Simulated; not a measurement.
Relaxation of the outer planes of the (322) surface of bcc Na in its 1x1 cell, outermost plane spacing 0.51 Å in the ideal cut.

All values below come from PBE (plane waves to 420 eV, PAW).

Slab: 21 atoms, 10.2 Å thick at the start (thin: gaps, levels and relaxations are the slab's own; plane spacings change strongly right down to its middle, so the outer ones are not converged with thickness); k 7x3x1, smearing 0.1 eV, dipole-corrected; all atoms relaxed; held to the part of the start's symmetry that mesh and held atoms allow; no spin, no spin-orbit, no U.

```json
[
 {"plane": "1", "atoms": "Na", "bulk spacing to the next (Å)": "0.509", "relaxed spacing (Å)": "___", "change (%)": "___", "rumpling (Å)": "0.00"},
 {"plane": "2", "atoms": "Na", "bulk spacing to the next (Å)": "0.509", "relaxed spacing (Å)": "0.498", "change (%)": "-2.3", "rumpling (Å)": "0.00"}
]
```

Question: Complete the blanks.

Answer: 
- 1, relaxed spacing (Å): 0.459
- 1, change (%): -10.0
